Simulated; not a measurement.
Consider this model of liquid or glassy (it is in mid-quench) Si$_{10}$Pb$_{12}$O$_{32}$. The frame is taken from the quench, at a set temperature of 1232 K (mean kinetic temperature of the ramp that ends there 1399 K), run with the CHGNet potential and a short-range wall. O atoms were pushed apart under 1.9 Å during the dynamics, to hinder bonds among them. The volume is set by the preparation, not predicted. It is a model cell: composition and starting density were chosen by hand, and all elements were melted together. The stretch lasted under a few ps.

```xyz
54
Lattice="9.6275 0.0000 0.0000 0.0000 9.6275 0.0000 0.0000 0.0000 9.6275" Properties=species:S:1:pos:R:3 pbc="T T T"
Si     8.6387     6.6425     2.6129
Si     7.0536     3.9306     4.6319
Si     3.6617     8.2768     3.5699
Si     9.3438     3.0179     2.4944
Si     7.1921     0.9660     3.6740
Si     5.2524     6.6282     1.3426
Si     9.2883     8.7948     7.4382
Si     9.1638     4.8779     0.1727
Si     3.2839     7.2560     5.8597
Si     3.0688     2.0390     8.7862
Pb     6.8523     7.2200     5.5901
Pb     8.9855     2.7960     7.7968
Pb     3.7451     4.3590     3.5271
Pb     7.5161     8.5300     0.0392
Pb     0.5360     5.5686     6.1452
Pb     1.2622     9.3859     0.9517
Pb     2.9122     6.7345     8.7475
Pb     1.9039     1.5942     5.2774
Pb     4.7933     0.6060     6.8944
Pb     0.3262     8.9096     4.4097
Pb     5.8524     4.5530     8.0272
Pb     5.7638     1.8723     0.5724
O      7.9052     4.6526     5.9123
O      8.8199     6.6072     4.2297
O      2.5915     8.2268     6.9481
O      3.9913     3.1261     9.3116
O      1.4111     1.6263     9.3960
O      7.0348     2.2318     4.8525
O      9.2933     8.2433     2.1775
O      5.3706     7.2791     9.4861
O      6.5308     2.2336     7.6409
O      0.4735     5.2472     8.5641
O      7.6992     9.2511     4.3803
O      2.4599     6.9845     4.4426
O      0.3296     8.4572     8.8321
O      4.2163     7.9442     2.0579
O      9.4393     5.7093     1.5290
O      7.7348     4.8615     9.0942
O      8.7287     1.5931     3.1798
O      4.5116     5.1949     1.7004
O      9.3360     7.6245     6.2664
O      3.9800     0.5945     8.7400
O      6.0580     0.7780     2.5945
O      1.3834     3.0446     3.1483
O      6.9379     6.6578     1.9679
O      9.5151     3.3866     0.8879
O      2.7054     2.3181     7.0953
O      0.1488     0.5568     6.6935
O      8.2693     4.1253     3.2749
O      7.6462     8.8860     7.5669
O      3.0880     0.0856     3.8106
O      5.7439     4.8849     4.4547
O      3.5687     5.7497     6.5516
O      4.7658     7.8034     4.7973
```

The numbers are results of PBE, scalar-relativistic without spin-orbit coupling (plane waves to 420 eV, PAW), not measurements. Sampling: the zone centre alone; Fermi-Dirac width 0.1 eV; no spin polarisation.

What static pressure (without the ions' kinetic part) does the frame have on this sampling and cutoff?

0.49 GPa

Give the DFT forces beside those of the CHGNet potential, and the mean absolute difference of the components.


```
atom     Fx     Fy     Fz  Fx CHGNet  Fy CHGNet  Fz CHGNet
----  -----  -----  -----  ---------  ---------  ---------
Si1   -1.30   1.91  -1.49      -1.19       1.85      -0.99
Si2    3.40  -0.26  -0.34       3.24      -0.20      -0.47
Si3    0.92  -1.08   0.26       0.91      -2.28       0.65
Si4    2.50   0.72   3.85       1.90       0.55       3.35
Si5    1.96   1.78   1.14       1.90       1.97       1.03
Si6    1.34   0.76   2.56       1.37       0.56       2.40
Si7   -0.14   1.55  -3.11      -0.13       1.05      -2.76
Si8    0.42  -0.19   1.09       0.28      -0.20       0.67
Si9    1.47  -2.42  -0.51       1.33      -2.30      -0.57
Si10  -6.59  -3.60  -2.85      -6.32      -3.72      -3.04
Pb11   1.52  -0.07  -0.06       1.24      -0.25      -0.03
Pb12  -0.60  -1.47  -0.85      -0.53      -1.13      -0.65
Pb13  -0.97  -0.27   0.51      -0.21       0.04       0.32
Pb14  -0.96  -0.16   2.19      -0.79      -0.20       1.61
Pb15  -0.66  -0.63  -0.69      -0.34      -0.68      -0.54
Pb16   1.66   0.35   0.67       1.03       0.33       0.41
Pb17  -0.33  -0.41  -0.12      -0.25      -0.34      -0.13
Pb18  -0.83   0.61  -1.38      -1.01       0.52      -1.06
Pb19   2.31   0.66  -2.89       1.98       0.44      -2.44
Pb20  -1.10  -0.64  -0.93      -0.86      -0.41      -0.57
Pb21  -0.34  -0.78  -1.15      -0.08      -0.73      -0.74
Pb22   0.31   0.09  -0.39       0.32       0.13      -0.28
O23   -0.71  -1.13   0.26      -0.83      -1.19       0.21
O24   -0.19  -0.21  -2.05      -0.18      -0.17      -2.45
O25    0.96   0.02  -0.40       0.88       0.06      -0.27
O26    1.87   2.91   2.01       1.99       3.03       1.71
O27    3.08   1.01  -1.10       3.18       0.92      -1.14
O28   -1.57   1.05  -0.92      -1.41       0.94      -0.80
O29   -1.39  -2.03   0.33      -1.34      -1.97       0.25
O30   -0.25  -1.02  -0.33      -0.25      -0.79      -0.38
O31   -0.25   0.56   1.27      -0.34       0.43       1.10
O32    1.78   0.15  -0.55       1.94       0.16      -0.47
O33   -0.90  -0.92   0.95      -0.62      -0.79       0.84
O34    0.85   1.46  -1.62       1.10       1.83      -1.65
O35   -0.25  -0.88   0.84       0.33      -0.79       1.19
O36    0.40  -1.70   0.55       0.35      -1.49       0.47
O37    0.06   1.46   0.50      -0.02       1.44       0.63
O38   -0.93  -0.28   0.63      -1.35      -0.37       0.52
O39    0.32  -0.08  -2.41       0.42       0.04      -2.16
O40    0.90   1.78  -1.39       0.81       1.73      -1.12
O41    0.79  -0.16   1.58       0.69       0.35       1.56
O42   -0.95   0.65   3.54      -1.00       0.53       2.87
O43   -0.56   0.36  -0.32      -0.34       0.25      -0.52
O44   -2.90   0.21  -0.83      -2.87      -0.07      -0.71
O45   -0.47   0.29   0.11      -0.43       0.12       0.31
O46   -1.41  -0.70  -0.19      -1.10      -0.69       0.22
O47    1.99   0.32   2.84       1.54       0.21       2.74
O48   -0.12   0.08   0.49       0.02       0.29       0.20
O49   -1.11  -0.95   0.27      -0.93      -1.01       0.26
O50   -0.67  -0.03  -0.06      -0.89       0.17      -0.06
O51   -0.03   0.03  -0.31      -0.37       0.55      -0.21
O52    0.75  -1.08  -0.06       0.40      -1.10      -0.07
O53   -0.16   2.09   0.28      -0.09       1.81       0.26
O54   -2.92   0.26   0.59      -3.09       0.57       0.48
```
(forces in eV/Å)
Mean absolute difference 0.187 eV/Å against an r.m.s. DFT component of 1.42 eV/Å.
